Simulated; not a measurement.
# CsSnBr3, pressure series

The parent structure is CsSnBr$_{3}$ in the cubic perovskite structure (space group Pm-3m, No. 221; a = 5.7645 Å).

Cell and atoms are relaxed at each pressure.

Computed with PBEsol (PAW, no spin-orbit coupling).

Notes on the quantities. enthalpy: H = E + PV relative to the base's energy.

| variant | enthalpy | volume per atom |
|---|---|---|
| base | – | 38.31 Å³ |
| pressure −2 GPa | -0.50 eV/atom | 43.09 Å³ |
| pressure −1 GPa | -0.25 eV/atom | 40.29 Å³ |
| pressure 3 GPa | +0.68 eV/atom | 34.46 Å³ |
| pressure 7 GPa | +1.50 eV/atom | 31.41 Å³ |
| pressure 15 GPa | +2.97 eV/atom | 27.74 Å³ |
| pressure 30 GPa | +5.37 eV/atom | 24.03 Å³ |
| pressure 50 GPa | +8.18 eV/atom | 21.33 Å³ |
| pressure 100 GPa | +14.21 eV/atom | 17.66 Å³ |

The mesh was chosen for an insulator and is coarse for the gapless case. Load acts through the strain it causes; cell and atoms are relaxed under it. Stability against distortions was not tested. No other phases were tried under pressure. The final runs are not spin-polarised. Many cubic perovskites are stable only at high temperature; tilts and polar distortions were not tested.
